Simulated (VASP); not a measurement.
**Mg2Si: shear stress against shear**

Mg2Si (antifluorite, Fm-3m, 21.438 Å³/atom and stress up to 0.01 GPa in the relaxed cell, cube axes along x, y and z) under an engineering shear γ in the xy plane. PBE in VASP (plane waves, PAW), 480 eV, 8×8×8 Γ-centred mesh, Gaussian smearing 0.05 eV; ions are relaxed, or left where forces stay under 0.02 eV/Å, within the symmetry of each cell. Stress is positive for a compressed cell.

Here s stands for strain and y for shear stress.

```csv
strain (%),shear stress (GPa)
0.00,0.00
0.50,-0.23
1.00,-0.45
1.50,-0.68
3.00,?
```

Fit y against s with a straight line, and predict the withheld value at s = 3.00.

Means: s 0.75000, y -0.340. About the means, the sum of products is -0.56500 and the sum of squares of s is 1.2500; the slope is their ratio. Least squares gives y = -0.001 - 0.4520·s. Residuals (row less fit): 0.001, -0.003, 0.003, -0.001; standard error 0.003 (degrees of freedom: 2). The slope gives the elastic constant C44 = 45.2 ± 0.3 GPa (± standard error of the fit, which holds the terms cut off). At the withheld row, y = -0.001 - 0.4520 × 3.0 = -1.357 GPa. The calculation gives -1.33 GPa, 0.027 GPa above the prediction (2.0 % of the range of y in the table). The row lies outside the fitted rows, so this is an extrapolation. The scatter of the fitted rows lies at the last printed digit.

At this level the gap falls from 0.21 eV unstrained to 0.01 eV at strain 3.00 %, below the smearing width. The band edges are then partly occupied, so the small departure from the line depends on the smearing and mesh and can't be read as the crystal's own softening. Rows are the converged runs of the series near zero and its far end, less any whose ions stayed unrelaxed beside relaxed ones; series whose fitted rows scatter by over a few per cent of the range, as at a crossing or softening among them, aren't shown in this form. Most that stay on the fit to the last digits aren't either.
